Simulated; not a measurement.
# HgTe under a change: biaxial strain +2.00 %, plane normal [001], relaxed out of plane

Take HgTe in the zinc blende structure (space group F-43m, No. 216; a = 6.435 Å) as the base. Axes: x, y, z lie along the cube axes.

Perturbation: tensile biaxial strain of 2.00 % in the plane normal to [001], as in epitaxy on a mismatched substrate; the out-of-plane cell vector and the atoms relax.

Method: Kohn–Sham DFT with the LDA functional, run with PAW and 420 eV plane waves, scalar-relativistic without spin-orbit coupling. Γ-centred 9×9×9 mesh, Fermi–Dirac width 0.05 eV.

```json
[
 {"quantity": "volume per atom", "base": "33.31 Å³", "changed": "33.65 Å³", "shift": "+0.34 Å³"},
 {"quantity": "space group", "base": "F-43m (No. 216)", "changed": "I-4m2 (No. 119)", "shift": "–"},
 {"quantity": "shortest interatomic distance", "base": "5.266 bohr", "changed": "5.286 bohr", "shift": "+0.0208 bohr"},
 {"quantity": "energy relative to the base (free energy F)", "base": "0 meV/atom", "changed": "+3.2 meV/atom", "shift": "+3.2 meV/atom"},
 {"quantity": "pressure (mean of the normal stresses, compression positive)", "base": "0.0 GPa", "changed": "-0.5 GPa", "shift": "-0.5 GPa"},
 {"quantity": "band gap (changed cell: filled and empty bands appear to cross close to Γ, between the k-points sampled)", "base": "zero", "changed": "not resolved", "shift": "–"},
 {"quantity": "out-of-plane strain (rough)", "base": "–", "changed": "-2.90 %", "shift": "–"}
]
```

Final structure (turned so that z lies along the plane normal):

```
CELL_PARAMETERS angstrom
      4.64123     0.00000     0.00000
      0.00000     4.64123     0.00000
      2.32062    -2.32062     3.12430
ATOMIC_POSITIONS crystal
  Hg 0.00000 0.00000 0.00000
  Te 0.75000 0.75000 0.50000
```

Without a gap, meshes like the base's 9×9×9 leave anisotropic stresses uncertain by several tenths of a GPa, and small strain energies with them. With Hg and Te present, leaving out spin-orbit coupling can change the band edges. Whether these cells are dynamically stable was not tested. All final runs are without spin polarisation. The zero gap of unstrained HgTe is a property of the material: it is a semimetal with inverted bands, whose filled and empty states touch at Γ by symmetry.
